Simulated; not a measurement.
The slab is beta-cristobalite SiO2(111) with single silanols, 2x2 cell, lowest Si atoms H-capped and held; cell 10.3 x 10.3 Å at 60°; in-plane lattice constant set by hand; about 7 Å thick over the host's atoms, 24 atoms held. Method: PBE-D3(BJ) (plane waves to 420 eV, PAW). Sampling: 1x1x1 k points. The slab states were run without spin polarisation. Results hold for this slab, coverage and mesh. Energies are static: no zero-point or thermal part. Each state was relaxed from one prepared geometry.

End state of this step: H2O attacks the fragment of AlH3 (once exchanged) and H2 forms. Atoms near the product:

```
atom     x (Å)  y (Å)   z (Å)
------  ------  -----  ------
Si(0)    4.868  8.992   7.651
Si(12)   7.257  4.617   7.516
O(17)    6.401  9.477   7.383
O(29)    5.732  5.223   7.541
O(41)    8.230  5.689   6.709
O(48)    4.628  8.709   9.242
H(49)    4.635  9.511   9.791
O(50)    7.955  4.436   8.956
O(54)   10.022  8.439   9.241
H(55)    9.757  9.117   9.879
Al(a0)   9.642  4.277   9.360
H(a2)   10.134  2.783   9.543
H(a3)    7.401  7.042  10.153
O(b0)   10.421  5.433  10.395
H(b1)    6.804  7.489  10.057
H(b2)   10.282  6.386  10.268
```

Task: What energy does it take to move H2 into the gas, one a cell, with the surface relaxed behind it, and what are its closest contacts before it leaves?

Result: 0.09 eV. Its closest contacts to the rest of the cell: H(b1)...O(48) 2.62 Å, H(a3)...O(50) 2.92 Å, H(a3)...H(b2) 2.96 Å.

Here AlH3 is the monomer. The cristobalite slab is an idealised model of a hydroxylated silica surface, not a relaxed bulk phase.
